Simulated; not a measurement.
Start from InAs in the zinc blende structure (space group F-43m, No. 216; a = 6.1866 Å). Axes: x, y, z lie along the cube axes.

All numbers come from DFT with PBE, PAW potentials and a 420 eV plane-wave cutoff, scalar-relativistic without spin-orbit coupling, earlier PAW set.

For the base:

The volume per atom comes out as 29.60 Å³ and the pressure comes out as 0.0 GPa.

Perturbation: compressive biaxial strain of 4.91 % in the plane normal to [001], as in epitaxy on a mismatched substrate; the out-of-plane cell vector and the atoms relax.

Q: Estimate the effect on the volume per atom.

A: The volume per atom drops by 1.48 Å³ to 28.12 Å³.

Q: Predict the new pressure.

A: The pressure (mean of the normal stresses, compression positive) goes from zero to 2.6 GPa.

Q: Estimate the effect on the energy relative to the base.

A: The energy grows by 34 meV/atom.

Stability against distortions was not tested. The final runs are not spin-polarised.
